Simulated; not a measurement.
## K: biaxial strain +3.00 %, plane normal [001], relaxed out of plane

Consider K in the bcc (W type) structure (space group Im-3m, No. 229; a = 5.288 Å; relaxed with 0.1 eV smearing). Axes: x, y, z lie along the cube axes.

One thing is altered: tensile biaxial strain of 3.00 % in the plane normal to [001], as in epitaxy on a mismatched substrate; the out-of-plane cell vector and the atoms relax.

Computed with Kohn–Sham DFT with the PBE functional, run with PAW and 420 eV plane waves, scalar-relativistic without spin-orbit coupling. Γ-centred 18×18×18 mesh, Fermi–Dirac width 0.1 eV.

```csv
quantity,base,changed,shift
volume per atom,73.94 Å³,75.11 Å³,+1.175 Å³
space group,Im-3m (No. 229),I4/mmm (No. 139),–
energy relative to the base (free energy F),0 meV/atom,+0.9 meV/atom,+0.9 meV/atom
"pressure (mean of the normal stresses, compression positive)",0.0 GPa,-0.1 GPa,-0.1 GPa
band gap,zero,zero,–
out-of-plane strain,–,-4.24 %,–
ratio −ε⊥/ε∥,–,1.41,–
mean in-plane stress (compression positive),–,-0.1 GPa,–
```

Final structure (turned so that z lies along the plane normal):

```
K
1.0
    5.44673     0.00000     0.00000
    0.00000     5.44673     0.00000
    2.72336    -2.72336     2.53188
K
1
Direct
  0.00000   0.00000   0.00000
```

Stability against distortions was not tested.
